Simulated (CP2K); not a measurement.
## Several settings converged on Sb (R-3m, 2 atoms in the cell)

```xyz
2
Lattice="4.5286 0.0000 0.0000 2.4570 3.8041 0.0000 2.4570 1.3380 3.5610" Properties=species:S:1:pos:R:3 pbc="T T T"
Sb     2.2465     1.2234     0.8472
Sb     7.2378     3.9414     2.7295
```

Base method: CP2K with PBEsol, GPW, TZVP-MOLOPT-SR-GTH basis, GTH-PBE potentials (GTH_POTENTIALS).

Base settings: CUTOFF = 400 Ry; REL_CUTOFF = 60 Ry; SMEAR/METHOD = FERMI_DIRAC; ELECTRONIC_TEMPERATURE = 1160.45 K; KPOINTS/SCHEME = MONKHORST-PACK 4 4 4; GAMMA_CENTERED = T; XC_FUNCTIONAL = PBE:PBESOL; Sb/BASIS_SET = TZVP-MOLOPT-SR-GTH; Sb/POTENTIAL = GTH-PBE-q5; METHOD = GPW.

**The k-point mesh at a smearing width of 0.05 eV**

In this ladder: ELECTRONIC_TEMPERATURE = 580.23 K. Moved along: GAMMA_CENTERED.

The second cell is the first with its lattice scaled by 0.98.

Only quantities that move along the ladder and can be compared are tabulated.

```csv
KPOINTS/SCHEME,free energy less the last step's (meV/atom),energy of the compressed cell less the first (meV/atom),pressure (GPa),largest difference of a force vector from the last step's (eV/Å)
MONKHORST-PACK 3 3 3,-47.79,43.97,1.76,0.298
MONKHORST-PACK 4 4 4,-19.25,31.82,0.89,0.234
MONKHORST-PACK 5 5 5,-17.24,32.05,0.87,0.167
MONKHORST-PACK 6 6 6,-7.68,32.19,0.95,0.136
MONKHORST-PACK 7 7 7,-9.51,33.10,0.97,0.059
MONKHORST-PACK 8 8 8,-3.79,31.94,0.90,0.036
MONKHORST-PACK 10 10 10,-2.11,32.59,0.94,0.022
MONKHORST-PACK 12 12 12,-0.84,32.29,0.93,0.014
MONKHORST-PACK 15 15 15,0.00,32.22,0.93,0.000
```

Coarsest KPOINTS/SCHEME that holds the pressure within 0.5 GPa of the last step, with all finer ones: MONKHORST-PACK 4 4 4; the step before is off by 0.84 GPa.

Coarsest KPOINTS/SCHEME that holds the free energy within 5 meV/atom of the last step, with all finer ones: MONKHORST-PACK 8 8 8; the step before is off by 9.5 meV/atom.

Coarsest KPOINTS/SCHEME that holds the energy of the compressed cell less the first within 0.5 meV/atom of the last step, with all finer ones: MONKHORST-PACK 8 8 8; the step before is off by 0.88 meV/atom.

The energy difference between the two cells stays within 1 meV/atom of the last step's from MONKHORST-PACK 4 4 4 on, the total only from MONKHORST-PACK 12 12 12 on: much of the error is common to both cells and cancels.

**The width of Gaussian smearing**

In this ladder: SMEAR/METHOD = GAUSSIAN; ELECTRONIC_TEMPERATURE = default; KPOINTS/SCHEME = MONKHORST-PACK 7 7 7; GAMMA_CENTERED = default.

Only quantities that move along the ladder and can be compared are tabulated.

```tsv
SIGMA	free energy less the last step's (meV/atom)	pressure (GPa)	largest difference of a force vector from the last step's (eV/Å)
1 eV	-76.37	1.26	0.357
0.5 eV	-11.30	0.89	0.116
0.3 eV	-2.67	0.92	0.048
0.2 eV	-0.73	0.95	0.021
0.1 eV	-0.03	0.98	0.002
0.05 eV	0.00	0.98	0.000
0.02 eV	0.00	0.98	0.000
0.01 eV	0.00	0.98	0.000
```

Widest SIGMA that holds the pressure within 0.05 GPa of the last step, with all finer ones: 0.2 eV; the step before is off by 0.06 GPa.

Widest SIGMA that holds the forces within 0.005 eV/Å of the last step, with all finer ones: 0.1 eV; the step before is off by 0.021 eV/Å.

Widest SIGMA that holds the free energy within 5 meV/atom of the last step, with all finer ones: 0.3 eV; the step before is off by 11 meV/atom.

On the base run: the starting cell has typed, rounded lattice constants, without a prior relaxation at this level. Its lattice was rescaled by up to half a per cent. One atom was moved a little off its site on purpose. Values carry the incompleteness of an atom-centred basis. The potentials were made for another functional than the one used. Without a gap this mesh is coarse (it stands for a supercell whose shortest vector is 17 Å).
